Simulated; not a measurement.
Base system: BaF2 (space group P6_3/mmc, No. 194; a = 4.3577 Å, c = 5.9960 Å; a cell from a computed database, its experimental status unchecked).

The change: Ca takes the place of Ba on all its sites; the structure is relaxed again.

Levels (PAW): PBEsol (420 eV, no SOC); PBEsol+SOC (420 eV, with spin-orbit coupling).

The geometry is relaxed with PBEsol.

* **PBEsol lowest conduction level above the VBM at special points**: Γ 6.02 eV; K 6.94 eV; M 7.74 eV; H 8.04 eV
* **PBEsol pressure**: 0.00 GPa
* **PBEsol width of the top valence band**: 0.78 eV

What does PBEsol+SOC give at this geometry for the lowest conduction level above the VBM at special points, pressure and width of the top valence band?

The lowest conduction level above the VBM at special points changes from Γ 6.02 eV; K 6.94 eV; M 7.74 eV; H 8.04 eV to Γ 6.02 eV; K 6.94 eV; M 7.74 eV; H 8.03 eV; the pressure stays 0.00 GPa; the width of the top valence band decreases by 0.02 eV, from 0.78 eV to 0.76 eV.

Single points use the geometry relaxed with PBEsol. Differences between runs with and without spin-orbit coupling are approximate. The levels and masses belong to the bands next to the band gap. No phonon test of stability was made. As relaxed here, CaF2 is a hypothetical phase, not in the database extracts checked.
